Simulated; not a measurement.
The parent structure is HfO2 (space group P4_2/nmc, No. 137).

```xyz
6
Lattice="3.5671 0.0000 0.0000 0.0000 3.5671 0.0000 0.0000 0.0000 5.1660" Properties=species:S:1:pos:R:3 pbc="T T T"
Hf     0.0000     0.0000     0.0000
Hf     1.7835     1.7835     2.5830
O      0.0000     1.7835     1.0337
O      0.0000     1.7835     3.6167
O      1.7835     0.0000     1.5493
O      1.7835     0.0000     4.1323
```

Cartesian axes are those of the cell as printed.

The values are results of PBEsol (PAW, no SOC), not measurements.

Strains are applied to the cell and any free atomic positions relax; under biaxial strain the out-of-plane vector relaxes too.

One change was made to it. Results:

The volume per atom decreases by 0.024 Å³, from 10.96 Å³ to 10.93 Å³; the electron mass changes from 0.96 mₑ along c, 0.78 mₑ across (at Γ) to 0.96 mₑ out of plane, 0.79 mₑ in plane (at Γ).

Question: Which change produced these results?
A) biaxial strain −0.14 %, plane normal [001], relaxed out of plane
B) uniaxial strain ε_xx = +2.79 %
C) uniaxial strain ε_zz = −2.61 %

Answer: A, biaxial strain −0.14 %, plane normal [001], relaxed out of plane. For comparison, the electron mass in the other runs: uniaxial strain ε_zz = −2.61 % gives 1.7 mₑ along z, 0.54 mₑ across (at Γ); uniaxial strain ε_xx = +2.79 % gives 1.9 mₑ along z, 0.58 mₑ across (at Γ).

With Hf present, leaving out spin-orbit coupling can change the band edges. The levels and masses belong to the bands next to the band gap. Effective masses come from finite differences of ±0.01 Å⁻¹. Whether these cells are dynamically stable was not tested. This is not the structure that HfO2 has at room temperature and ambient pressure.
